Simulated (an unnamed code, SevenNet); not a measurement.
For CuScO₂ (R-3m, No. 166), the machine-learned potential SevenNet-0 (trained on PBE and PBE+U data) gives:

```
Quantity                Value
-------------------  --------
lattice parameter a   3.247 Å
lattice parameter c  17.147 Å
```

Problem. What does PBEsol (unnamed code, PAW) give for the same quantities?

Solution. 
- lattice constant a: 3.202 Å (decreases by 1.4 %)
- lattice parameter c: 16.933 Å (decreases by 1.2 %)

Changes are worked out from the printed values.

Unless a cell is named, each level is at its own relaxed cell (SevenNet-0 13.05, PBEsol 12.53 Å³/atom).

The unnamed code's density-functional and Hartree–Fock values are scalar-relativistic unless marked +SOC, with PAW data made under PBE.
